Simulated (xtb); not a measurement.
xtb 6.7.1, GFN2-xTB: Ba(nacnac)2(NH3)2, 53 atoms. The geometry is a generated start, not checked to be a minimum at this level.

```json
{
  "method": "GFN2-xTB",
  "--acc": "1 (default)",
  "--etemp (K)": "300 (default)",
  "detailed input (--input)": "none: ANC optimiser, Lindh (1995) Hessian, microcycle=20, maxdispl=1.0, hlow=0.01 (default)",
  "basis_functions": "122",
  "valence_electrons": "120"
}
```

The structure is relaxed from this start with --opt LEVEL for the levels crude, sloppy, loose, lax, normal, tight, vtight, extreme, once each. Up to the end of the extreme run atoms move by at most 1.4 Å along an axis.

Choose the cheapest level whose final energy lies within 5 meV of that of extreme.

normal: 94 cycles against 152, ending 2.5 meV above.

| level | cycles | energy above the extreme run (meV) | gradient norm (eV/Å) |
|---|---|---|---|
| crude | 1 | 22 | 0.13 |
| sloppy | 1 | 22 | 0.13 |
| loose | 1 | 22 | 0.13 |
| lax | 4 | 21 | 0.058 |
| normal | 94 | 2.5 | 0.013 |
| tight | 115 | 0.61 | 0.0085 |
| vtight | 152 | under 0.01 | 0.0039 |
| extreme | 152 | — | 0.0039 |
